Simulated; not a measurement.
Cell and atoms of amorphous Si30N40C: The frame is taken from the quench, at a set temperature of 300 K (mean kinetic temperature of the stretch 315 K), run with the CHGNet potential and a short-range wall. N atoms were pushed apart under 1.9 Å during the dynamics, to hinder bonds among them. The volume is set by the preparation, not predicted. It is a model cell: composition and starting density were chosen by hand, and all elements were melted together. Levels lie close to the Fermi energy in this frame, and no moments were tried. The stretch lasted under a few ps.

```
CN40Si30
1.0
    9.27765     0.00000     0.00000
    0.00000     9.27765     0.00000
    0.00000     0.00000     9.27765
Si N C
30 40 1
Direct
  0.67756   0.18512   0.42609
  0.61032   0.87660   0.54591
  0.42756   0.42149   0.66264
  0.52192   0.63933   0.75725
  0.99452   0.58290   0.78149
  0.33812   0.17851   0.88669
  0.09787   0.79400   0.91783
  0.14539   0.78872   0.30257
  0.46962   0.43664   0.98085
  0.36127   0.90494   0.76035
  0.62958   0.73104   0.03852
  0.83851   0.87733   0.76522
  0.00843   0.53478   0.42808
  0.93975   0.22518   0.50066
  0.77235   0.45745   0.61005
  0.58381   0.17224   0.09371
  0.14556   0.99572   0.54191
  0.69412   0.62127   0.33345
  0.12069   0.03952   0.08844
  0.40536   0.14073   0.54359
  0.24185   0.68447   0.58254
  0.17970   0.25755   0.31970
  0.36966   0.91966   0.07274
  0.93818   0.58389   0.12770
  0.45192   0.70789   0.30522
  0.89160   0.21279   0.19834
  0.00494   0.17708   0.80497
  0.82641   0.97648   0.98928
  0.46063   0.37176   0.32349
  0.79835   0.35347   0.96373
  0.06740   0.17225   0.20017
  0.82197   0.56138   0.45774
  0.28687   0.83759   0.91210
  0.53427   0.53728   0.27805
  0.02532   0.88318   0.43438
  0.60616   0.49531   0.68919
  0.85524   0.06027   0.82623
  0.15729   0.13334   0.92120
  0.75722   0.10218   0.10196
  0.05525   0.35733   0.41920
  0.44948   0.32204   0.50824
  0.49573   0.81232   0.14741
  0.04388   0.14229   0.62735
  0.37288   0.36024   0.84673
  0.80278   0.86727   0.57602
  0.08540   0.58032   0.59897
  0.52314   0.81708   0.69860
  0.99088   0.78248   0.77210
  0.72244   0.84283   0.91537
  0.37974   0.08987   0.72358
  0.30903   0.35601   0.22506
  0.99542   0.91041   0.04502
  0.61795   0.32784   0.97989
  0.58358   0.24775   0.27668
  0.76348   0.67423   0.15903
  0.28711   0.71755   0.39211
  0.84761   0.13226   0.37139
  0.88122   0.39077   0.12592
  0.23894   0.86510   0.63231
  0.24460   0.12288   0.44110
  0.76986   0.28590   0.56938
  0.56833   0.05200   0.50405
  0.04611   0.61124   0.96340
  0.36444   0.58920   0.67277
  0.22617   0.91612   0.19424
  0.59626   0.75793   0.41254
  0.52601   0.61042   0.94670
  0.43327   0.08978   0.02641
  0.93743   0.36165   0.83221
  0.04425   0.63298   0.27121
  0.88658   0.87956   0.46434
```

The numbers are results of PBE, scalar-relativistic without spin-orbit coupling (plane waves to 420 eV, PAW), not measurements. Sampling: the zone centre alone; Fermi-Dirac width 0.02 eV; no spin polarisation. One k-point is coarse where levels lie close to the Fermi energy, as here: forces can move by some tenths of an eV/Å on a denser mesh.

Q: What static pressure (without the ions' kinetic part) does the frame have on this sampling and cutoff?

A: 2.65 GPa

Q: Which atoms bear the largest forces, and how large is the r.m.s. force component?

A: Si15 (4.34 eV/Å along [-0.08, 0.79, 0.61]), Si5 (4.25 eV/Å along [-0.66, -0.27, -0.69]), Si16 (3.61 eV/Å along [0.47, 0.68, 0.56]), Si7 (2.80 eV/Å along [-0.48, 0.08, 0.87]), Si10 (2.77 eV/Å along [0.47, 0.22, -0.85]), C71 (2.64 eV/Å along [-0.18, -0.59, -0.79]), Si30 (2.48 eV/Å along [0.90, -0.11, -0.41]), Si23 (2.48 eV/Å along [-0.22, -0.92, 0.32]). The r.m.s. component is 1.08 eV/Å.
